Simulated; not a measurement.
ZnS under load (space group R3m), PBE with spin-orbit coupling, rigid bands run with an electronic-structure code. Condition of this run: biaxial stress in (111) of 3 GPa (compression positive) (the target of the relaxation). Band gap 2.23 eV, N_c = 2.06e18 cm⁻³ and N_v = 2.62e19 cm⁻³ at 300 K, conductivity masses of 0.193 mₑ (electrons) and 0.736 mₑ (holes). Take k_BT = 0.02585 eV.

A film of it is 8 nm thick. Estimate the confinement energies in an infinite well.

ħ²π²/(2m t²) = 0.376 eV·nm²/(m/mₑ × t²) gives 30.4 meV for electrons and 7.98 meV for holes, so the gap would widen to about 2.27 eV. Finite barriers and nonparabolic bands lower this, and with several valleys or bands the heaviest mass along the normal sets the lowest level, not this average.

What thermal injection velocity √(2k_BT/πm) limits a ballistic channel?

1.22e7 cm/s for electrons and 6.27e6 cm/s for holes, a ratio of √(m_h/m_e) = 1.95, for dilute carriers.

Find the intrinsic carrier density and the intrinsic Fermi level.

n_i = √(N_c N_v) exp(−E_g/2k_BT) = 7.35e18 × exp(−43.13) = 1.4e0 cm⁻³. The level lies (k_BT/2) ln(N_v/N_c) = 33 meV from mid-gap (positive towards the conduction band). Each 0.1 eV added to the gap lowers n_i by a factor of 6.9.

Rigid bands with the computed gap; masses take one relaxation time for all states. Geometry: cell and atoms relaxed with PBEsol.
